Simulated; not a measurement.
Start of a relaxation of (Sn)7/(HgTe)7 zinc blende (110) superlattice on Sn (the substrate's cell is 0.1 % off cubic on its mesh, so the two in-plane strains differ):

```xyz
28
Lattice="4.7104 0.0000 0.0000 0.0000 6.6520 0.0000 0.0000 0.0000 33.0149" Properties=species:S:1:pos:R:3 pbc="T T T"
Sn     0.0000     0.0000     0.0000
Sn     2.3552     1.6630     0.0000
Sn     2.3552     3.3260     2.3552
Sn     0.0000     4.9890     2.3552
Sn     0.0000     0.0000     4.7104
Sn     2.3552     1.6630     4.7104
Sn     2.3552     3.3260     7.0656
Sn     0.0000     4.9890     7.0656
Sn     0.0000     0.0000     9.4208
Sn     2.3552     1.6630     9.4208
Sn     2.3552     3.3260    11.7760
Sn     0.0000     4.9890    11.7760
Sn     0.0000     0.0000    14.1312
Sn     2.3552     1.6630    14.1312
Hg     2.3552     3.3260    16.4894
Te     0.0000     4.9890    16.4894
Hg     0.0000     0.0000    18.8506
Te     2.3552     1.6630    18.8506
Hg     2.3552     3.3260    21.2118
Te     0.0000     4.9890    21.2118
Hg     0.0000     0.0000    23.5730
Te     2.3552     1.6630    23.5730
Hg     2.3552     3.3260    25.9343
Te     0.0000     4.9890    25.9343
Hg     0.0000     0.0000    28.2955
Te     2.3552     1.6630    28.2955
Hg     2.3552     3.3260    30.6567
Te     0.0000     4.9890    30.6567
```

The numbers are results of PBE (plane waves to 420 eV, PAW), not measurements. No spin–orbit coupling. Its k-point mesh 7×5×1, Fermi–Dirac width 0.01 eV.

Held fixed: cell quantities a, b, angles; free forces relaxed under 0.02 eV/Å.

Task: What does it relax into, and how much energy is released?

Result: The energy falls by 0.238 eV, and the end has space group Pmm2, which the start had and the run cannot lower.

```xyz
28
Lattice="4.7104 0.0000 0.0000 0.0000 6.6520 0.0000 0.0000 0.0000 33.0084" Properties=species:S:1:pos:R:3 pbc="T T T"
Sn     0.0000    -0.0747     0.0460
Sn     2.3552     1.5741    -0.0345
Sn     2.3552     3.1349     2.3676
Sn     0.0000     4.7991     2.3410
Sn     0.0000    -0.1704     4.6943
Sn     2.3552     1.4954     4.7234
Sn     2.3552     3.1595     7.0642
Sn     0.0000     4.8263     7.0642
Sn     0.0000    -0.1704     9.4341
Sn     2.3552     1.4954     9.4050
Sn     2.3552     3.1349    11.7609
Sn     0.0000     4.7991    11.7874
Sn     0.0000    -0.0747    14.0824
Sn     2.3552     1.5741    14.1629
Hg     2.3552     3.3132    16.2966
Te     0.0000     5.0978    16.5445
Hg     0.0000     0.2402    18.9041
Te     2.3552     1.8731    18.8551
Hg     2.3552     3.4949    21.2291
Te     0.0000     5.1584    21.2059
Hg     0.0000     0.1616    23.5684
Te     2.3552     1.8266    23.5684
Hg     2.3552     3.4949    25.9078
Te     0.0000     5.1584    25.9309
Hg     0.0000     0.2402    28.2327
Te     2.3552     1.8731    28.2818
Hg     2.3552     3.3132    30.8402
Te     0.0000     5.0978    30.5923
```
